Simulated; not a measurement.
Response to strain in TlBr

Consider TlBr in the CsCl type structure (space group Pm-3m, No. 221; a = 3.915 Å). Axes: x, y, z lie along the cube axes.

Strains are applied to the cell and any free atomic positions relax; under biaxial strain the out-of-plane vector relaxes too.

Computed with PBEsol (PAW; 420 eV plane waves; without spin-orbit coupling).

```tsv
biaxial strain, plane normal [001], relaxed out of plane (%)	band gap (eV)
0	1.59
0.5	?
1	1.53
1.5	1.51
2	1.49
2.5	1.47
3	1.45
```

Task: Fit E_g = E₀ + Dε (ε in %) to the rows shown and predict the withheld row.

Result: Least squares on the printed values gives E₀ = 1.58 eV, D = -45.7 meV per % of strain (largest residual 0.01 eV); this predicts 1.56 eV, and the run gives 1.56 eV, in agreement.

With Tl present, leaving out spin-orbit coupling can change the band edges. Stability against distortions was not tested.
